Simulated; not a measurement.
# Mo3Si (model structure, started from the D03 type, Fm-3m, No. 225, 4 atoms in the cell): properties by level of theory

| level (code) | equilibrium lattice constant a (Å) | formation enthalpy (eV/atom) |
|---|---|---|
| PBE | 6.198 | -0.057 |
| PBEsol | 6.140 | -0.099 |
| PBE-D3(BJ) | 6.134 | -0.110 |

The program's density-functional and Hartree–Fock values are scalar-relativistic unless marked +SOC, with PAW data made under PBE.

Computed values are for the static lattice.

A model structure was made by putting elements into a prototype or built by hand; it is no filed structure, need not be a known phase, and can be a saddle point held by its symmetry.

The program is an electronic-structure code.
